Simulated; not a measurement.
Step 2 of the relaxation of Cu interstitial in monoclinic HfO2, charge +1: positions (Å) and forces (eV/Å). Method: PBE, PAW (plane waves to 420 eV). 2×2×2 shifted k-points, no spin polarisation. The relaxation began from host sites, with small random moves. Other starts of this defect can end lower.

```
97
Lattice="10.3230 0.0000 0.0034 0.0000 10.4240 0.0000 -1.8001 0.0000 10.5525" Properties=species:S:1:pos:R:3:forces:R:3 pbc="T T T"
Hf     1.2696     0.1706     1.1298   -0.3192    0.6668   -0.6122
Hf     0.8137     2.3982     3.8018   -0.2116   -0.3550   -0.7621
Hf     3.5541     2.8368     1.5612   -0.8176   -0.2187   -0.3482
Hf     3.0415     5.0038     4.2025   -0.1411   -0.3032   -0.0050
O     -0.4285     0.8877     4.4511    0.2479    0.0274    0.1544
O     -0.0617     1.6618     1.8394    0.4922   -0.1255    0.2042
O      1.4405     3.8709     5.1653    0.1112    0.1065    0.2193
O      1.8545     3.9285     2.5223    0.3796    0.4741    0.1461
O      2.3457     1.2457     2.7319   -0.0254   -0.0342    0.5388
O      2.8213     1.3404     0.1254    0.5182   -0.3431   -0.4917
O      4.2304     3.5043     3.4586   -0.0786   -0.0152   -0.1088
O      4.6883     4.3241     0.7792    0.0760    0.1404    0.0362
Hf     0.3406     0.2025     6.3378    0.0613   -0.2075   -0.0879
Hf    -0.0852     2.3079     8.9054    0.0425    0.3720    0.2132
Hf     2.5928     2.8312     6.8327    0.1034    0.0092   -0.3303
Hf     2.1495     5.0137     9.4222   -0.2993   -0.3781    0.5357
O     -1.3274     0.9175     9.7561   -0.0128   -0.4603   -0.1720
O     -0.8855     1.6812     7.0524    0.3727    0.0438    0.3620
O      0.5185     3.8849    10.4456    0.4121   -0.1137   -0.3612
O      1.0102     3.9586     7.7997   -0.0017   -0.2059   -0.1169
O      1.5241     1.2083     7.9781   -0.3552    0.3371    0.1582
O      1.9420     1.3444     5.3972   -0.1686   -0.0351   -0.1520
O      3.3430     3.5074     8.7223   -0.0800   -0.0713   -0.2040
O      3.7952     4.3113     6.0821   -0.0236    0.0930    0.0207
Hf     1.2576     5.5728     1.1316   -0.3254   -0.7488   -0.1247
Hf     0.7844     7.5894     3.7573   -0.3058    0.1167    0.0529
Hf     3.4786     8.0404     1.5420    0.4821    0.1779   -0.0287
Hf     3.0275    10.1825     4.1846    0.1726    0.3179   -0.2248
O     -0.4118     6.0960     4.4860    0.0083    0.0299   -0.0200
O      0.0055     6.9643     1.8550    0.3776   -0.0478    0.0701
O      1.4502     9.0715     5.1491   -0.0837    0.0972    0.0524
O      1.8964     9.1272     2.5317   -0.0332    0.0252   -0.1115
O      2.3902     6.4825     2.7873   -0.1290    0.1078   -0.2790
O      2.8312     6.5609     0.1074    0.1180    0.1957    0.2756
O      4.2357     8.7050     3.4354   -0.0024    0.0044    0.0432
O      4.6618     9.5481     0.8013    0.0049   -0.2263    0.0257
Hf     0.3383     5.4419     6.3907   -0.1111   -0.0666   -0.1458
Hf    -0.1201     7.6103     9.0030   -0.2045   -0.1552    0.0670
Hf     2.5852     8.0377     6.8132   -0.0476    0.0198    0.0191
Hf     2.1378    10.1766     9.4268   -0.0992    0.2837    0.4196
O     -1.3167     6.1086     9.8021   -0.0326    0.3413   -0.4473
O     -0.8634     6.9353     7.1134   -0.0721   -0.1260    0.0723
O      0.5484     9.0766    10.4274   -0.1781    0.0665    0.0953
O      0.9829     9.1451     7.7739    0.0338   -0.0577    0.1177
O      1.4718     6.4943     8.0453    0.0678   -0.0833   -0.1077
O      1.9179     6.5509     5.4122    0.0997   -0.0655   -0.0175
O      3.3420     8.7026     8.7074   -0.0396   -0.0019    0.0045
O      3.7803     9.5308     6.0726   -0.0027   -0.0731    0.0284
Hf     6.3908     0.2015     1.0913    0.0429    0.4333    0.0007
Hf     5.9460     2.3874     3.7696   -0.0820   -0.3376   -0.0496
Hf     8.5232     2.8418     1.5920    0.2408   -0.3239   -0.3889
Hf     8.1950     4.9803     4.1789    0.1829    0.1652    0.0796
O      4.7361     0.8986     4.4741    0.0206   -0.0771    0.0733
O      5.2101     1.7062     1.8529    0.0692    0.0244    0.0186
O      6.6023     3.8684     5.1607    0.1106    0.0273    0.0792
O      6.9971     3.9620     2.5393    0.1552   -0.0450   -0.0082
O      7.5229     1.2641     2.7616   -0.0720    0.1422    0.1987
O      7.9881     1.3738     0.1379   -0.4323   -0.3805   -0.2262
O      9.4190     3.5017     3.4239   -0.4890    0.2095    0.2146
O      9.7869     4.3756     0.8328   -0.4038    0.6133    0.2472
Hf     5.5032     0.2139     6.3683   -0.0028    0.0843    0.0552
Hf     5.0388     2.3576     8.9919    0.3806    0.2542    0.4798
Hf     7.7397     2.8260     6.7967   -0.1526    0.0569    0.4502
Hf     7.2522     5.0064     9.4270    0.6492   -0.4014    0.3910
O      3.8306     0.8983     9.7562    0.0653   -0.1338   -0.0678
O      4.2983     1.7011     7.1080    0.0058    0.0346    0.0508
O      5.7126     3.8852    10.4052   -0.2785    0.0301    0.2729
O      6.1592     3.9241     7.7951    0.0370    0.3773   -0.1745
O      6.6440     1.2705     8.0382   -0.0903   -0.1745   -0.0855
O      7.0889     1.3343     5.4016   -0.0797    0.0093   -0.0668
O      8.5166     3.4890     8.7407   -0.1461    0.1537   -0.4108
O      8.9538     4.3069     6.0755   -0.0271    0.0388    0.0206
Hf     6.4054     5.4504     1.0958   -0.0065    0.0106   -0.1082
Hf     5.9487     7.5850     3.7416    0.0620    0.0061   -0.0331
Hf     8.6133     8.0736     1.5502    0.1800   -0.1447   -0.0437
Hf     8.1743    10.1874     4.1832    0.2429    0.1540   -0.1156
O      4.7568     6.0964     4.4817   -0.0313    0.0550    0.0364
O      5.2005     6.9257     1.8359   -0.0475    0.0324   -0.0129
O      6.5992     9.0762     5.1570   -0.0565   -0.0277    0.0255
O      7.0335     9.1752     2.5214    0.0916   -0.2142    0.0521
O      7.5463     6.4741     2.7623   -0.1090    0.0494    0.0115
O      7.9975     6.5634     0.1291   -0.1267    0.0006   -0.2075
O      9.3915     8.7034     3.4445   -0.1745    0.1710    0.1217
O      9.8092     9.5663     0.8129    0.0878   -0.2836    0.0079
Hf     5.5136     5.4392     6.3906   -0.1226   -0.2230   -0.2533
Hf     5.0593     7.5926     9.0024   -0.1345    0.1316    0.1544
Hf     7.7356     8.0364     6.8146    0.0982    0.2054   -0.0730
Hf     7.2568    10.1906     9.4545    0.5680    0.5726    0.1663
O      3.8572     6.1028     9.7448    0.0464    0.1148   -0.0907
O      4.3011     6.9221     7.1109   -0.0351   -0.0174   -0.0027
O      5.6881     9.0806    10.4257   -0.1083    0.0890    0.0650
O      6.1495     9.1640     7.7939   -0.0548   -0.1220   -0.0140
O      6.6285     6.4878     8.0239    0.1262   -0.1711    0.0953
O      7.0882     6.5470     5.3975    0.0386   -0.0177    0.0707
O      8.4823     8.7230     8.7180    0.0451   -0.1167   -0.0163
O      8.9427     9.5147     6.0732   -0.0114    0.0052   -0.0763
Cu     0.7854     2.9688     0.6536   -0.2522   -0.5759    0.4133
```

The cell's energy here lies 0.43 eV above the relaxed end, reached after 7 steps.
